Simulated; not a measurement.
Structures of equal composition on the (000-1) surface of wurtzite GaN (N plane on top): 2x2 O adatom at H3; 2x2 O adatom at T4. The slabs share one bottom face, and each structure is named by its start. These are constructed structures in small cells; real faces may alloy, dewet or reconstruct in larger ones, and not all known structures of the face are among them. Slabs of about 14 Å, Fermi-Dirac smearing of 0.025 eV. Bottom of the slabs: H caps. Relaxed from the named starts with such symmetry as they have, on meshes of like density; energies extrapolated to zero smearing; spin only where a row says so; no spin-orbit coupling, no U. Brackets mark spin-polarised runs, whose order is one that fits the cell. Where a second, spin-polarised start was run, the lower counts.

These are PBE (plane waves to 420 eV, PAW) values and carry that method's errors.

### Question
Order them by energy per 1x1 cell (lowest first) at the level PBE.

### Answer
2x2 O adatom at H3 (0.000 eV (1 N–O bonds formed) [spin, 3.0 μB a cell], no gap on the mesh), 2x2 O adatom at T4 (0.433 eV (2 N–O bonds formed) [spin, 1.0 μB a cell], a narrow gap of 0.08 eV by band count). In relaxing, atoms moved by up to 1.9 Å from the H3 start and 1.0 Å from the T4 start. Neither O atom ended bound to three N atoms, as it would be in a threefold hollow, so this is no order of the ideal H3 and T4 sites.
